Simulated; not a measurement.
Consider CdSe in the wurtzite structure (space group P6_3mc, No. 186; a = 4.302 Å, c = 7.021 Å). Axes: x lies along a and z along c of the hexagonal cell.

Computed with plane-wave PAW DFT at the PBEsol level (unnamed code 420 eV), no spin-orbit coupling.

For the base:

| Property | Value |
|---|---|
| Shortest interatomic distance | 2.633 Å |

Modification: tensor shear ε_xz = +0.67 % (engineering shear γ = 0.0134), atoms relaxed at fixed cell.

Q: Estimate the effect on the stress.

A: The stress (xx, yy, zz, yz, xz, xy; compression positive) amounts to (0.00, 0.00, 0.00, 0.00, -0.18, 0.00) GPa.

Q: Estimate the effect on the shortest interatomic distance.

A: The shortest interatomic distance hardly moves (2.633 Å against 2.631 Å).

Q: Predict the new energy relative to the base.

A: The energy is nearly the same.

The cells carry an imposed strain or load. No phonon test of stability was made.
